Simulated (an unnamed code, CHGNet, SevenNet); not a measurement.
## Tetragonal perovskite PbTiO3, elastic constant C13

Reference value: 70 GPa (measured, room temperature, not corrected to a static lattice; as tabulated in arXiv:0803.1729).

```tsv
level (code)	value (GPa)	cell (Å³/atom)
CHGNet-r²SCAN	60.7	12.86
SevenNet-l3i5	43.2	14.14
LDA (unnamed code)	90.0	12.05
PBE (unnamed code)	?	14.10
PBEsol (unnamed code)	72.0	12.71
r²SCAN (unnamed code)	64.9	13.25
HSE06 (unnamed code)	?	13.59
```

Task: Complete the blanks.

Result: 
- PBE (unnamed code), value (GPa): 44.7
- HSE06 (unnamed code), value (GPa): 50.2

Differences against the reference: CHGNet-r²SCAN -13.3 %, SevenNet-l3i5 -38 %, LDA +29 %, PBE -36 %, PBEsol +2.9 %, r²SCAN -7.3 %, HSE06 -28 %.

The reference is not for a static lattice or low temperature, so close values are not ranked against it. Off by more than 25 %, or 35 % on the side where a correction would as a rule narrow the miss (bounds picked here): SevenNet-l3i5 (-38 %), PBE (-36 %), HSE06 (-28 %).

The measured value isn't corrected to a static lattice, so vibrations enter the comparison.  Density-functional levels without +SOC have no spin–orbit coupling. SevenNet-l3i5, trained on PBE data, relaxes to nearly the same long cell as PBE (a = 3.84 Å, c = 4.79 Å against 3.84 Å and 4.78 Å); LDA's is much shorter along c (4.05 Å). Each level is taken at its own relaxed cell. Cutoffs differ between the levels. The unnamed code's density-functional and Hartree–Fock values are scalar-relativistic unless marked +SOC, with PAW data made under PBE.

Machine-learned potentials (CHGNet-r²SCAN, SevenNet-l3i5) are trained on DFT data: a solid inside that data is no test of them.

Differences are worked out from the printed values.
